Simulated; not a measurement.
A geometry from early in the relaxation of the (111) surface of rutile IrO2 in its 1x1 cell (cut with top plane O, bottom plane O), outermost plane spacing 0.26 Å in the ideal cut, with 2 O a cell over the bulk's ratio.

Host crystal: rutile IrO2, a metal or without a clear band gap (PBE).

```
CELL_PARAMETERS angstrom
      5.53403     0.00000     0.00000
      1.82721     5.22367     0.00000
      0.00000     0.00000    26.00000
ATOMIC_POSITIONS crystal
  O  0.59647 0.59647 0.31628
  Ir 0.37589 0.37589 0.32642
  O  0.06746 0.68432 0.32642
  O  0.68432 0.06746 0.32642
  O  0.15531 0.15531 0.33656
  Ir 0.75178 0.75178 0.36982
  O  0.34825 0.34825 0.40307
  Ir 0.12767 0.12767 0.41321
  O  0.81924 0.43610 0.41321
  O  0.43610 0.81924 0.41321
  O  0.90709 0.90709 0.42335
  Ir 0.50356 0.50356 0.45661
  O  0.10003 0.10003 0.48986
  Ir 0.87945 0.87945 0.50000
  O  0.57102 0.18788 0.50000
  O  0.18788 0.57102 0.50000
  O  0.65887 0.65887 0.51014
  Ir 0.25534 0.25534 0.54339
  O  0.85180 0.85180 0.57665
  Ir 0.63123 0.63123 0.58679
  O  0.32280 0.93966 0.58679
  O  0.93966 0.32280 0.58679
  O  0.41065 0.41065 0.59693
  Ir 0.00712 0.00712 0.63018
  O  0.60358 0.60358 0.66344
  Ir 0.38301 0.38301 0.67358
  O  0.07458 0.69144 0.67358
  O  0.69144 0.07458 0.67358
  O  0.16243 0.16243 0.68372
```

Slab: 29 atoms, Ir9O20, 9.6 Å thick at the start (thin: gaps and levels are the slab's own); k 7x7x1, smearing 0.1 eV, dipole-corrected; one frame; start symmetry kept, larger cells not searched; no spin, no spin-orbit, no U.

Q: Which of the free atoms feel forces over three tenths of the largest in PBE, and what are they?

A: 

| atom | Fx (eV/Å) | Fy | Fz |
|---|---|---|---|
| Ir6 | 0.49 | 0.35 | -4.17 |
| Ir24 | -0.49 | -0.35 | 4.17 |
| Ir2 | 0.60 | 0.42 | 2.41 |
| Ir26 | -0.60 | -0.42 | -2.41 |
| Ir8 | 0.40 | 0.28 | -1.84 |
| Ir20 | -0.40 | -0.28 | 1.84 |
| O3 | 0.14 | -1.63 | 0.48 |
| O4 | -1.49 | 0.66 | 0.48 |
| O27 | 1.49 | -0.66 | -0.48 |
| O28 | -0.14 | 1.63 | -0.48 |
| O1 | -0.74 | -0.52 | 1.06 |
| O29 | 0.74 | 0.52 | -1.06 |
